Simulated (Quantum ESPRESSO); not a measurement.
Quantum ESPRESSO is run on CdI₂ (P3m1, 18 atoms in the cell), and the run fails. The aim is a self-consistent single point with DFT, PBEsol, plane waves, GBRV 1.5 ultrasoft (PBESOL) pseudopotentials.

Cell that was meant: a = 4.3561 Å, b = 4.3561 Å, c = 43.9673 Å, α = 90.00°, β = 90.00°, γ = 120.00°.

Part of the input:

```fortran
  ecutwfc = 40
  ecutrho = 200
  occupations = 'smearing'
  smearing = 'methfessel'
  degauss = 0.000734986
/
&ELECTRONS
```

The program printed (abridged):

```
 %%%%%%%%%%%%%%%%%%%%%%%%%%%%%%%%%%%%%%%%%%%%%%%%%%%%%%%%%%%%%%%%%%%%%%%%%%%%%%
     Error in routine  set_occupations (1):
      smearing methfessel unknown
 %%%%%%%%%%%%%%%%%%%%%%%%%%%%%%%%%%%%%%%%%%%%%%%%%%%%%%%%%%%%%%%%%%%%%%%%%%%%%%

     stopping ...
```

Question: Read the log: what does the program object to, and what is the fix?

Answer: The fault is a value that the program does not know. The key takes a closed list of words, and names differ between codes. To fix it, use one of the words that the key accepts. The program stopped before any SCF iteration.

The sound input it was made from differs as follows (other fixes are possible):
```diff
-  smearing = 'methfessel'
+  smearing = 'gaussian'
```

With that input, the run converged in 12 iterations: free energy E − TS -19988.7906 eV; top of the valence band (on the code's own zero) 2.69 eV; gap on the k-point mesh 2.21 eV; pressure -2.37 GPa; largest force (vector length) 0.421 eV/Å (DFT, PBEsol, plane waves, GBRV 1.5 ultrasoft (PBESOL) pseudopotentials).

On the sound input: the starting cell comes from a database of computed structures (which also holds hypothetical and non-ambient phases and stackings), without a prior relaxation at this level. Its lattice was rescaled by a random factor within 2.5 % of one. Spin-orbit coupling is off.
